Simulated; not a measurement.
Start from Sn in the diamond structure (space group Fd-3m, No. 227; a = 6.655 Å).

The other end (x = 1) is Ge in the diamond structure (space group Fd-3m, No. 227): 23.91 Å³/atom, gap zero.

Computed with PBE/PAW, spin-orbit coupling left out.

For the base:

The band gap is zero. The shortest interatomic distance is 2.882 Å.

Now apply this change: a fraction x = 0.333 of the Sn sites is given to Ge, ordered in a cell of 6 atoms (starting symmetry P-3m1) and fully relaxed.

Starting cell:

```
CELL_PARAMETERS angstrom
     -3.19242     0.00000    -3.19242
      3.19242    -3.19242     0.00000
     -6.38484    -6.38484     6.38484
ATOMIC_POSITIONS crystal
  Ge 0.33333 0.66667 0.91667
  Sn 0.66667 0.33333 0.58333
  Sn 0.00000 0.00000 0.25000
  Sn 0.00000 0.00000 0.00000
  Ge 0.33333 0.66667 0.66667
  Sn 0.66667 0.33333 0.33333
```

Predict the new band gap and shortest interatomic distance.

The band gap is still zero; the shortest interatomic distance falls by 0.3754 Å (2.882 Å → 2.506 Å).

Each cell is one ordered arrangement of few atoms, which overstates ordering effects compared with a random alloy. No phonon test of stability was made. All final runs are without spin polarisation. A zero or small gap of Sn2Ge and Ge can be the functional's error rather than a property of the material.
